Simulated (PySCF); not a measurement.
A self-consistent single point of AlN (F-43m, 2 atoms in the cell) with PySCF.

Computed with LDA, Gaussian basis gth-dzvp-molopt-sr, GTH pseudopotentials gth-pade, FFT density fitting with multigrid (PySCF).

The change in words: lattice scaled by 0.98. Reference geometry:
```
AlN
1.0
    0.00000     2.18399     2.18399
    2.18399     0.00000     2.18399
    2.18399     2.18399     0.00000
Al N
1 1
Cartesian
  0.00000   0.00000   0.00000
  3.27599   3.27599   3.27599
```

Reference input (self-consistent single point, DFT LDA, Gaussian basis gth-dzvp-molopt-sr, GTH pseudopotentials gth-pade, FFT density fitting with multigrid): cell.basis = gth-dzvp-molopt-sr; cell.pseudo = gth-pade; cell.ke_cutoff = 150 Ha; make_kpts mesh = 7 7 7; mf.xc = LDA,PW; cell.precision = 1e-06; solver class = KRKS; density fitting = multigrid_numint; mf.conv_tol = 1e-08 Ha; mf.max_cycle = 40. This run's input differs from it in these lines:

```diff
@@ -4,8 +4,8 @@
 cell = gto.M(
-    a=np.array([[0, 2.183995, 2.183995],
-              [2.183995, 0, 2.183995],
-              [2.183995, 2.183995, 0]]),
+    a=np.array([[0, 2.140315, 2.140315],
+              [2.140315, 0, 2.140315],
+              [2.140315, 2.140315, 0]]),
     atom='''
 Al              0              0              0
-N       3.2759925      3.2759925      3.2759925
+N       3.2104725      3.2104725      3.2104725
 ''',
```

Output, abridged:

```
init E= -12.1350441857809
  HOMO = 0.214665418169  LUMO = 0.404580817569  gap/eV = 5.16786
cycle= 1 E= -12.1287401122683  delta_E= 0.0063  |g|= 7.05  |ddm|= 47.8
  HOMO = 0.34673014845  LUMO = 0.403396068217  gap/eV = 1.54196
cycle= 2 E= -12.0749708067307  delta_E= 0.0538  |g|= 11.2  |ddm|= 24.5
  HOMO = 0.270495348517  LUMO = 0.404025999087  gap/eV = 3.63355
cycle= 3 E= -12.1623646779553  delta_E= -0.0874  |g|= 0.0921  |ddm|= 15.2
  HOMO = 0.270839560101  LUMO = 0.402920509697  gap/eV = 3.59411
cycle= 4 E= -12.162372204568  delta_E= -7.53e-06  |g|= 0.0147  |ddm|= 0.367
  HOMO = 0.270698889025  LUMO = 0.402893166079  gap/eV = 3.59719
cycle= 5 E= -12.162372351487  delta_E= -1.47e-07  |g|= 0.000158  |ddm|= 0.0221
  HOMO = 0.270698179288  LUMO = 0.402893192906  gap/eV = 3.59721
cycle= 6 E= -12.1623723515047  delta_E= -1.77e-11  |g|= 9.56e-06  |ddm|= 0.000317
  HOMO = 0.270697997348  LUMO = 0.402893173319  gap/eV = 3.59721
nelec by numeric integration = 8.00000000000022
Extra cycle  E= -12.1623723515047  delta_E= 8.88e-14  |g|= 1.54e-05  |ddm|= 3.14e-05
converged SCF energy = -12.1623723515047
electrons per cell = 8.000000
highest filled level = 0.270698 Ha, lowest empty level = 0.402893 Ha
```

The run converged in 6 iterations. Against the reference run the free energy rises by 4.6 meV/atom and the gap on the mesh goes from 3.555 to 3.597 eV. The Γ-centred 7 7 7 mesh misses the X point, where zincblende AlN has its conduction band minimum, so both values lie above the true LDA gap.

The starting cell comes from a database of computed structures (which also holds hypothetical and non-ambient phases and stackings), without a prior relaxation at this level. For this run, on top of that: lattice scaled by 0.98. Values carry the incompleteness of an atom-centred basis.

Cost on one core of a shared machine: roughly 3 min.
